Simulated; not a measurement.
## A computed series for WS2: point defects

Take a 12-atom supercell of WS2 in the 2H-MoS2 type structure (space group P6_3/mmc, No. 194; layered, stacked along the Cartesian z axis) at its relaxed geometry as the base.

```
WS2
1.0
    4.73144    -2.73170     0.00000
    1.57715     2.73170     0.00000
    0.00000     0.00000    12.14086
W S
4 8
Direct
  0.83333   0.50000   0.25000
  0.33333   0.00000   0.25000
  0.16667   0.50000   0.75000
  0.66667   0.00000   0.75000
  0.83333   0.50000   0.62030
  0.33333   0.00000   0.62030
  0.16667   0.50000   0.12030
  0.66667   0.00000   0.12030
  0.16667   0.50000   0.37970
  0.66667   0.00000   0.37970
  0.83333   0.50000   0.87970
  0.33333   0.00000   0.87970
```

One neutral defect a cell, atoms relaxed at fixed cell.

Levels (PAW, earlier PAW set): PBE-D3(BJ) (420 eV, scalar-relativistic without spin-orbit coupling); PBEsol-D3(BJ) (420 eV, no spin-orbit coupling).

The base cell above is that of PBE-D3(BJ); each level relaxes its own structures.

| case | pressure, PBE-D3(BJ) | pressure, PBEsol-D3(BJ) |
|---|---|---|
| Se on a S site | 1.2 GPa | 1.4 GPa |
| Pb on a S site | 2.9 GPa | … |
| W vacancy | 1.5 GPa | … |
| Re on a W site | -0.5 GPa | -0.9 GPa |

Complete the table.


- Pb on a S site, pressure, PBEsol-D3(BJ): 3.9 GPa
- W vacancy, pressure, PBEsol-D3(BJ): 1.1 GPa

The two levels differ by at most about 1 GPa. Both put Pb on a S site highest and Re on a W site lowest, but they swap the W vacancy and Se on a S site.

Other magnetic states of the defect cells were not ruled out. The cell is small, so the values are those of an ordered compound at a high defect concentration; dilute-limit values will differ. The mesh was chosen for an insulator and is coarse for the gapless case. Seeded moments were not kept for Se on a S site, Pb on a S site, W vacancy and Re on a W site.
